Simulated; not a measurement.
**What uniaxial strain ε_zz = −1.50 % does to Nb**

Take Nb in the bcc (W type) structure (space group Im-3m, No. 229; a = 3.311 Å; relaxed with 0.1 eV smearing) as the base. Axes: x, y, z lie along the cube axes.

Now apply this change: uniaxial strain ε_zz = −1.50 %, all other strain components held at zero, atoms relaxed at fixed cell.

Level of theory: PBE, PAW, 420 eV (no spin-orbit coupling). Settings: 28×28×28 k-points, 0.1 eV Fermi–Dirac smearing.

- Space group = I4/mmm (No. 139) (base Im-3m (No. 229))
- Energy relative to the base (free energy F) = +3.2 meV/atom
- Pressure (mean of the normal stresses, compression positive) = 2.6 GPa (base 0.0 GPa)
- Band gap = zero (base zero)
- Stress (xx, yy, zz, yz, xz, xy; compression positive) = (2.1, 2.1, 3.8, 0.0, 0.0, 0.0) GPa

Final structure:

```yaml
crystal:
  lattice:
    - [-1.65574, 1.65574, 1.63090]
    - [1.65574, -1.65574, 1.63090]
    - [1.65574, 1.65574, -1.63090]
  atoms:
    - { symbol: Nb, position: [0.00000, 0.00000, 0.00000] }
```

Stability against distortions was not tested. The final runs are not spin-polarised.
